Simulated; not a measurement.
**4 layers of WSSe, started at antiparallel, shifted by (2/3,1/3) (WSSe trigonal-prismatic (1H); facing atoms over hollows or bridges)**

Calculation: PBE+D3(BJ) (plane waves to 420 eV, PAW). No spin–orbit coupling; with elements this heavy it can move edges by tenths of an eV. Its k-point mesh 12×12×1, Fermi–Dirac width 0.01 eV. A dipole correction is on.

The gap between facing atomic planes is 3.04, 3.05, 3.05 Å and the step of the vacuum level across the stack (top less bottom) is -2.34 eV. The PBE gap over the mesh and listed points off it is 0.03 eV, indirect (lowest direct gap 0.17 eV) and the valence and conduction edges under the vacuum level of the lower face is 5.64 and 5.61 eV.

```
CELL_PARAMETERS angstrom
      3.22148     0.00000     0.00000
     -1.61074     2.78989     0.00000
      0.00000     0.00000    40.30000
ATOMIC_POSITIONS crystal
  S  0.66667 0.33333 0.22496
  W  0.33333 0.66667 0.26325
  Se 0.66667 0.33333 0.30578
  S  0.00000 0.00000 0.38130
  W  0.33333 0.66667 0.41947
  Se 0.00000 0.00000 0.46202
  S  0.66667 0.33333 0.53776
  W  0.33333 0.66667 0.57594
  Se 0.66667 0.33333 0.61848
  S  0.00000 0.00000 0.69421
  W  0.33333 0.66667 0.73238
  Se 0.00000 0.00000 0.77503
```
